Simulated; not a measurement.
Start of a relaxation of cubic LaAlO3 (0 0 1) on silicon (0 0 1) (film strained to the substrate, faces as cut), prepared with a machine-learned potential:

```
CELL_PARAMETERS angstrom
      3.86787     0.00000     0.03548
      0.00000     3.86787     0.02390
      0.91414     2.11499    29.23274
ATOMIC_POSITIONS crystal
  Si 0.96577 0.96970 0.09717
  Si 0.47620 0.08588 0.05329
  Si 0.45256 0.40337 0.19061
  Si 0.96473 0.43595 0.14368
  Si 0.92512 0.84619 0.28361
  Si 0.44021 0.87458 0.23696
  Si 0.38923 0.29190 0.37692
  Si 0.90620 0.31867 0.33023
  Si 0.84967 0.73562 0.47011
  Si 0.36779 0.76442 0.42335
  Si 0.31245 0.21744 0.56084
  Si 0.82715 0.20803 0.51654
  La 0.27364 0.48778 0.69326
  Al 0.78826 0.02598 0.63109
  O  0.29159 0.04778 0.61788
  O  0.78769 0.53410 0.63613
  O  0.75796 0.99847 0.69404
  La 0.22314 0.41929 0.82361
  Al 0.74477 0.95541 0.75860
  O  0.24367 0.95676 0.75722
  O  0.74276 0.45572 0.75918
  O  0.72517 0.91631 0.82268
  La 0.15398 0.36745 0.95183
  Al 0.70103 0.88176 0.88796
  O  0.20585 0.88120 0.88619
  O  0.70250 0.37856 0.88655
  O  0.70732 0.82097 0.95192
```

These are PBE (plane waves to 420 eV, PAW) values and carry that method's errors. Spin–orbit coupling is left out; the runs are not spin-polarised. Its k-point mesh 6×6×1, Fermi–Dirac width 0.05 eV.

Held fixed: cell quantities a, b, gamma; free forces relaxed under 0.04 eV/Å.

Q: What does it relax into, and how much energy is released?

A: The energy falls by 0.573 eV, and the end has space group P1.

```
CELL_PARAMETERS angstrom
      3.86782     0.00048    -0.04118
      0.00000     3.86787     0.02408
      0.33796     2.11832    28.91414
ATOMIC_POSITIONS crystal
  Si 0.81270 0.88928 0.09731
  Si 0.31302 0.93203 0.05065
  Si 0.31299 0.33268 0.19210
  Si 0.81326 0.36144 0.14495
  Si 0.81319 0.77619 0.28661
  Si 0.31343 0.80466 0.23930
  Si 0.31300 0.22196 0.38108
  Si 0.81322 0.24821 0.33385
  Si 0.81260 0.65365 0.47563
  Si 0.31279 0.69419 0.42836
  Si 0.31240 0.32098 0.56150
  Si 0.81261 0.12344 0.52393
  La 0.31178 0.53831 0.69143
  Al 0.81215 0.07315 0.62722
  O  0.31217 0.12042 0.61883
  O  0.81199 0.58552 0.62917
  O  0.81202 0.04447 0.68996
  La 0.31119 0.46551 0.82280
  Al 0.81155 0.00379 0.75606
  O  0.31157 0.00685 0.75353
  O  0.81155 0.50478 0.75506
  O  0.81133 0.96473 0.82045
  La 0.31046 0.47091 0.95366
  Al 0.81091 0.93413 0.88658
  O  0.31095 0.93009 0.88480
  O  0.81089 0.42621 0.88506
  O  0.81071 0.85168 0.95153
```
